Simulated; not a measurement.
Base system: ZnF$_{2}$ in the rutile structure (space group P4_2/mnm, No. 136).

```xyz
6
Lattice="4.7173 0.0000 0.0000 0.0000 4.7173 0.0000 0.0000 0.0000 3.1285" Properties=species:S:1:pos:R:3 pbc="T T T"
Zn     0.0000     0.0000     0.0000
Zn     2.3587     2.3587     1.5643
F      1.4333     1.4333     0.0000
F      3.7919     0.9254     1.5643
F      0.9254     3.7919     1.5643
F      3.2841     3.2841     0.0000
```

Cartesian axes are those of the cell as printed.

The values are results of PBEsol/PAW, without spin-orbit coupling, not measurements.

Perturbation: every lattice vector is shortened by 0.60 %; the atoms relax in the strained cell.

Question: Predict the stress tensor and what it implies for the stiffness.

Answer: Stress of the strained cell less that of the base (GPa, compression positive):
```
   1.99    0.00    0.00
   0.00    1.99    0.00
   0.00    0.00    2.41
```

Then B = −ΔP/(ΔV/V₀) with ΔV/V₀ = -0.0179 gives secant stiffness values (nonlinear terms included at this strain): B (at held cell shape, above the free-shape value) ≈ 119 GPa.

Stability against distortions was not tested.
